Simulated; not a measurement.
## Carrier doping in BAsO4

Base system: BAsO4 (space group I-4, No. 82; a = 4.5107 Å, c = 6.7987 Å).

Carriers are added at fixed cell with a uniform background; the Fermi–Dirac width is that of 300 K.

Level of theory: PBEsol, spin-orbit coupling left out.

Notes on the quantities. Fermi level from band edge: Fermi level relative to the doped band's edge (positive inside the band; to 0.05 eV).

```csv
case,gap between the host's bands,Fermi level from band edge,gap character
undoped,4.59 eV,–,"indirect, N → Γ"
electrons 2.0×10^21 cm⁻³,4.35 eV,+0.60 eV,"indirect, N → Γ"
electrons 3.0×10^21 cm⁻³,4.23 eV,+0.70 eV,"indirect, N → Γ"
electrons 5.0×10^21 cm⁻³,3.96 eV,+0.80 eV,"indirect, M → Γ"
electrons 1.0×10^22 cm⁻³,3.26 eV,+0.85 eV,"indirect, S → Γ"
holes 2.0×10^21 cm⁻³,4.61 eV,+0.05 eV,"indirect, N → Γ"
holes 3.0×10^21 cm⁻³,4.62 eV,+0.05 eV,"indirect, N → Γ"
holes 5.0×10^21 cm⁻³,4.62 eV,+0.10 eV,"indirect, N → Γ"
holes 1.0×10^22 cm⁻³,4.62 eV,+0.10 eV,"indirect, N → Γ"
```

Charged cell with a jellium background: band edges are those of the host's band count, energies are not comparable with the neutral cell, and many-body gap narrowing is missing. Stability against distortions was not tested.
